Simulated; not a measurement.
How far PBE and r2SCAN part for InP, In → Ag

Consider InP in the wurtzite structure (space group P6_3mc, No. 186; a = 4.207 Å, c = 6.903 Å; a model cell, its experimental status unchecked).

(Cell as relaxed with PBE.)

Levels (PAW, earlier PAW set): PBE (420 eV, no spin-orbit coupling); r2SCAN (500 eV, spin-orbit coupling left out).

Each level relaxes its own structure.

```tsv
base	PBE	r2SCAN
volume per atom	26.45 Å³	25.77 Å³
lattice parameter a	4.207 Å	4.169 Å
band gap	0.50 eV	1.09 eV
```

Now apply this change: Ag takes the place of In on all its sites; the structure is relaxed again.

```json
[
 {"quantity": "shortest interatomic distance", "PBE": "2.520 Å", "r2SCAN": "2.502 Å"},
 {"quantity": "space group", "PBE": "P6_3/mmc (No. 194)", "r2SCAN": "P6_3/mmc (No. 194)"},
 {"quantity": "band gap", "PBE": "zero", "r2SCAN": "zero"}
]
```

PBE's shortest interatomic distance lies 0.018 Å above r2SCAN's (0.7 %); the two agree on the space group and band gap. Neither level is exact; r2SCAN is the comparison here, not a measurement.

Whether these cells are dynamically stable was not tested. As relaxed here, AgP is a hypothetical phase, not in the database extracts checked. The final runs are not spin-polarised. This is not the structure that InP has at room temperature and ambient pressure.
